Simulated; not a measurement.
Start from La2O3 (space group P-3m1, No. 164; a = 3.906 Å, c = 6.040 Å). Axes: x lies along a and z along c of the hexagonal cell.

The change: uniaxial strain ε_zz = +2.17 %, all other strain components held at zero, atoms relaxed at fixed cell.

Levels (PAW): PBEsol (420 eV, no spin-orbit coupling); r2SCAN (500 eV, without spin-orbit coupling); HSE06 (420 eV, no spin-orbit coupling).

At the geometry relaxed with PBEsol, these levels gave the following band gaps, in shuffled order: (a) 5.32 eV, (b) 4.26 eV, (c) 3.78 eV.

**Question.** Match each gap to its level.

**Answer.** (a) HSE06; (b) r2SCAN; (c) PBEsol.

Single points use the geometry relaxed with PBEsol. HSE06 was sampled on its mesh, a few special points and the semilocal edge points, so its gap is an upper bound. No phonon test of stability was made.
